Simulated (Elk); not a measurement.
# Converging the k-point mesh at a smearing width of 0.02 eV: Ag (Fm-3m, 1 atom in the cell)

```
CELL_PARAMETERS angstrom
      0.00000     2.05523     2.05523
      2.05523     0.00000     2.05523
      2.05523     2.05523     0.00000
ATOMIC_POSITIONS crystal
  Ag 0.00000 0.00000 0.00000
```

Method: PBE, all-electron FP-LAPW, Elk's shipped species files, APW+lo basis with extra local orbitals in Elk.

Base settings: xctype = 20; rgkmax = 8; stype = 3; swidth = 0.00367493 Ha; ngridk = 14 14 14; gmaxvr = 14 1/bohr; nxlo = 2; lorbcnd = true; rmtscf = 0.99; lmaxi = 2.

In this ladder: swidth = 0.000734986 Ha.

Only quantities that move along the ladder and can be compared are tabulated.

Core times come from one kind of shared machine, to one figure; runs under 30 s give none.

The starting cell has typed, rounded lattice constants, without a prior relaxation at this level. Its lattice was rescaled by up to half a per cent. Values depend on the basis (sphere radii, cutoffs, local orbitals), which need not be converged.

Steps (ngridk): 5 5 5; 6 6 6; 7 7 7; 9 9 9; 10 10 10; 12 12 12; 15 15 15; 18 18 18; 22 22 22; 27 27 27; 33 33 33.

What is the coarsest ngridk that holds the free energy within 1 meV/atom?

Not settled: the last two steps still differ by 1.3 meV/atom, over half the tolerance, so the ladder does not show it.

```csv
ngridk,free energy less the last step's (meV/atom),core time / last (rough)
5 5 5,-116.66,–
6 6 6,68.44,–
7 7 7,-47.99,–
9 9 9,-18.54,–
10 10 10,13.55,–
12 12 12,4.97,–
15 15 15,4.49,–
18 18 18,-2.20,–
22 22 22,-2.01,0.6
27 27 27,1.30,0.6
33 33 33,0.00,1
```

Two neighbours can agree and both be off: 12 12 12 and 15 15 15 differ by 0.49 meV/atom in the free energy, yet lie about 4.5 meV/atom from the last step.
